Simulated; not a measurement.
Worked example: zone-centre phonon calculation of Zr2Al3Zn (R-3m, 6 atoms in the cell).

Level of theory: LDA (PW92), default PAW files made with PBE (plane waves).

```xyz
6
Lattice="2.6400 1.5242 4.2262 -2.6400 1.5242 4.2262 0.0000 -3.0484 4.2262" Properties=species:S:1:pos:R:3 pbc="T T T"
Zr     0.0000     0.0000     7.9180
Zr     0.0000     0.0000     4.7607
Al    -1.3200     0.7621     2.1131
Al     0.0000    -1.5242     2.1131
Al     1.3200     0.7621     2.1131
Zn     0.0000     0.0000     0.0000
```

Reference input (self-consistent single point, DFT, LDA (PW92), plane waves, default PAW files made with PBE): basis.ecutwfc = 420 eV; kpoints.mp_grid.grid = 8 8 8; hamiltonian.xc = lda; hamiltonian.pseudopotentials = {kind: paw} (the program's default PAW files); scf.occupations.method = gaussian; scf.occupations.width = 0.1 eV. This run's input differs from it in these lines:

Input:
```diff
@@ -15,3 +15,3 @@
 kpoints:
-  mp_grid: { grid: [8, 8, 8] }
+  mp_grid: { grid: [4, 4, 4] }
 hamiltonian:
@@ -21,6 +21,4 @@
   occupations: { method: gaussian, width: 0.1 }
-output:
-  forces: true
-  eigenvalues: true
-  stress: true
+phonons:
+  method: dfpt
```

Log, with long lists cut:

```
SCF iter   1: F=—  HF=-12943.043944 eV  |F-HF|=—  |Δ(HF+E_count)|=         —  Δρ=4.71e-3  dr2=2.27e-2  ethr=1.77e-3  ⟨swp⟩=6.3  Hψ=5056  notcnv=0
all-band conjugate gradients solve this SCF's bands
preconditioner: auto → Kerker (q_TF=auto, 2.380 Å⁻¹)
SCF iter   2: F=—  HF=-12943.039423 eV  |F-HF|=—  |Δ(HF+E_count)|=   4.52e-3  Δρ=2.84e-3  dr2=8.49e-3  ethr=5.04e-5  ⟨swp⟩=1.0  Hψ=1332  notcnv=0
   [... lines left out ...]
SCF iter   7: F=—  HF=-12943.036884 eV  |F-HF|=—  |Δ(HF+E_count)|=   8.26e-7  Δρ=9.47e-6  dr2=9.24e-8  ethr=7.28e-9  ⟨swp⟩=2.0  Hψ=1479  notcnv=0
SCF iter   8: F=—  HF=-12943.036884 eV  |F-HF|=—  |Δ(HF+E_count)|=   9.89e-9  Δρ=3.07e-6  dr2=1.11e-8  ethr=2.05e-10  ⟨swp⟩=2.0  Hψ=1569  notcnv=0
SCF iter   9: F=—  HF=-12943.036884 eV  |F-HF|=—  |Δ(HF+E_count)|=   3.20e-9  Δρ=6.29e-7  dr2=4.38e-10  ethr=2.47e-11  ⟨swp⟩=2.0  Hψ=1486  notcnv=0
SCF iter  10: F=-12943.036884 eV  HF=-12943.036884 eV  |F-HF|=3.64e-12  |Δ(HF+E_count)|=  8.00e-11  Δρ=9.50e-8  dr2=7.81e-12  ethr=1.00e-12  ⟨swp⟩=7.9  Hψ=5832  notcnv=0
SCF 1 converged in 10 iterations: F = -12943.036884 eV  dr2 = 7.81e-12
DFPT response loops at Γ: preconditioner auto → Kerker (q_TF=auto, 2.380 Å⁻¹) (partly filled bands, converged f_vac=0.000) …
Free energy (F): -12943.036884 eV
Internal energy: -12943.008121 eV  (E = F + TS)
E sigma→0 (E₀):  -12943.022503 eV
Entropy (-TS):   -0.028764 eV (-4.794 meV/atom)
Fermi energy:    11.454165 eV
--- Phonons (Γ-DFPT): 6 representative perturbations + reference, on 36 of 64 k-points (Σ response iterations 20) ---
  k mesh reduced under 1 symmetry operation, with k and −k counted as one. Each operation leaves every solved perturbation unchanged …
  ASR residual: 8.514e-5 → 0.000e0 eV/Å²; symmetrization residual: 4.544e-5 eV/Å²
  ASR residual per site (eV/Å²): 1.53e-5 1.53e-5 2.64e-5 3.01e-5 2.64e-5 8.51e-5
  Γ frequencies (cm⁻¹): 0.00 0.00 0.00 118.29 118.29 118.93 118.93 160.63 161.05 173.37 192.45 192.45 245.73 245.73 279.54 343.14 343.14 455.54
  non-analytic LO–TO correction: not included (Born effective charges unavailable; polar crystals: no LO–TO splitting at Γ)
```

The run converged in 10 iterations. 

Summary of the result:
- Free energy E − TS (on the zero of these files): -12943.0369 eV
- Fermi level (on the code's own zero): 11.45 eV
- Zone-centre frequencies (cm⁻¹; negative means imaginary): 0, 0, 0, 118, 118, 119, 119, 161, 161, 173, 192, 192, 246, 246, 280, 343, 343, 456

The starting cell comes from a database of computed structures (which also holds hypothetical and non-ambient phases and stackings), without a prior relaxation at this level. Its lattice was rescaled by up to half a per cent.

Cost on one core of a shared machine: roughly 50 s.
